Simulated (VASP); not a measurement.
**Li2S: energy against strain**

Li2S (antifluorite, Fm-3m, 15.066 Å³/atom and stress up to 0.02 GPa in the relaxed cell, cube axes along x, y and z) under a strain ε along a cube axis (axis z), the other axes held. PBEsol in VASP (plane waves, PAW), 600 eV, 10×10×10 Γ-centred mesh, Gaussian smearing 0.05 eV; ions are relaxed, or left where forces stay under 0.02 eV/Å, within the symmetry of each cell.

Here s stands for strain and y for E less E0.

```csv
strain (%),E less E0 (meV/atom)
-3.00,?
-1.50,1.12
-1.00,0.54
-0.50,0.17
0.00,0.00
0.50,0.03
1.00,0.27
1.50,0.70
```

Fit y of the 7 rows that show it with a parabola. Least squares gives y = 0.000 - 0.1386·s + 0.4048·s². Residuals (row less fit): 0.001, -0.003, 0.000, 0.000, -0.002, 0.004, -0.003; standard error 0.003 (degrees of freedom: 4). Twice the quadratic coefficient over the volume, 2 × 0.4048 meV × 10⁴ × 0.1602 / 15.066 Å³, is the elastic constant C11 = 86.1 ± 0.3 GPa (± standard error of the fit, which holds the terms cut off). The linear term shows that the relaxed cell is slightly too small: the computed stress holds the set of plane waves fixed and so is off by the Pulay stress. It is near zero at s = 0, though the energy at a fixed cutoff is lowest at a small positive strain.

Task: Estimate the missing y (s = -3.00); what did the run itself give?

Result: y = 0.000 - 0.1386 × (-3.0) + 0.4048 × (-3.0)² = 4.059 meV/atom. The calculation gives 4.15 meV/atom, 0.091 meV/atom above the prediction (2.2 % of the range of y in the table). The row lies outside the fitted rows, so this is an extrapolation. The scatter of the fitted rows lies at the last printed digit.

A polynomial of degree 3 through the 12 other runs of the series gives 4.15 there, so most of the miss is curvature that the fit leaves out. Rows are the converged runs of the series near zero and its far end, less any whose ions stayed unrelaxed beside relaxed ones; series whose fitted rows scatter by over a few per cent of the range, as at a crossing or softening among them, aren't shown in this form. Most that stay on the fit to the last digits aren't either.
